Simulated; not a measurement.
## Generalised stacking-fault line: GaAs (zinc blende), {100} plane, cut in the gap of 1.44 Å between As and Ga layers, slip along 1/2<110> (one of the two unlike <110> directions of this polar plane)

Level of theory: PBE (plane waves to 420 eV, PAW).

One fault in a tilted periodic cell of 12 layers (17.236 Å high, held); atoms relax along the normal alone, which with the held height raises the peaks somewhat. Slip vector 4.063 Å long. k-points: Γ-centred 7×7×2 mesh; occupations: Fermi-Dirac, 0.050 eV; spin polarisation not allowed. Spin-orbit coupling is left out.

(fraction of slip, γ (mJ/m²)): (0.000, 0); (0.083, 79); (0.167, 315); (0.250, 704); (0.333, 1218); (0.417, 1664); (0.500, 1838); (0.583, 1665); (0.667, 1219); (0.750, 705); (0.833, 315); (0.917, 79)

```json
{
  "highest_fault_energy_on_the_line": "1840 mJ/m² at 0.50 of the slip",
  "inner minima (faults that can rest on this line)": "none on the points computed",
  "steepest rise (ideal shear stress of rigid slip, from neighbouring points)": "15 GPa",
  "pressure_of_the_held_cell_at_the_peak": "-0.44 GPa"
}
```
